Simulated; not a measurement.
Input:

End structure of CH3 on the 1x1 (100) surface of fcc Cu, one in a 2x2 cell, started at the site 'top Cu':

```xyz
20
Lattice="5.1336 0.0000 0.0000 0.0000 5.1336 0.0000 0.0000 0.0000 24.5000" Properties=species:S:1:pos:R:3 pbc="T T T"
Cu     1.2834     1.2834     9.5761
Cu     1.2834     3.8502     9.5761
Cu     3.8502     1.2834     9.5761
Cu     3.8502     3.8502     9.5761
Cu     0.0000     0.0000    11.3366
Cu     0.0000     2.5668    11.3366
Cu     2.5668     0.0000    11.3366
Cu     2.5668     2.5668    11.3366
Cu     1.2835     1.2767    13.1378
Cu     1.2835     3.8569    13.1378
Cu     3.8511     1.2404    13.1903
Cu     3.8511     3.8932    13.1903
Cu     0.0300     0.0000    15.0509
Cu    -0.0012     2.5668    14.8597
Cu     2.5153     0.0000    15.0303
Cu     2.5863     2.5668    14.8526
C      1.1785     0.0000    16.7803
H      2.2629     0.0000    17.0408
H      0.7695     0.8987    17.2623
H      0.7695    -0.8987    17.2623
```

Model: 20-atom slab, 5.3 Å thick at the start under the adsorbate (thin: gaps and levels are the slab's own), 6x6x1 mesh, Fermi-Dirac 0.1 eV, dipole correction, 8 atoms held, the rest relaxed; symmetry of the start imposed; spin-polarised, no spin-orbit, no U, no dispersion correction. The starting moment vanished. At the end it is bonded to 2 Cu. In PBE it is, or lies within 0.03 eV of, the lowest of the starts that converged.

A negative adsorption energy means that the adsorbate is more stable on the surface than in its reference.

Question: What change of the work function does PBE give?

Answer: -0.54 eV

Question: Estimate the change of the step from the bottom to the top vacuum level, against the clean slab that PBE returns for this input.

Answer: -0.50 eV

Question: Estimate the work function of the top face that PBE returns for this input.

Answer: 4.01 eV

Question: Give the adsorption energy against CH4(g) − ½ H2(g) at the level PBE.

Answer: 1.00 eV
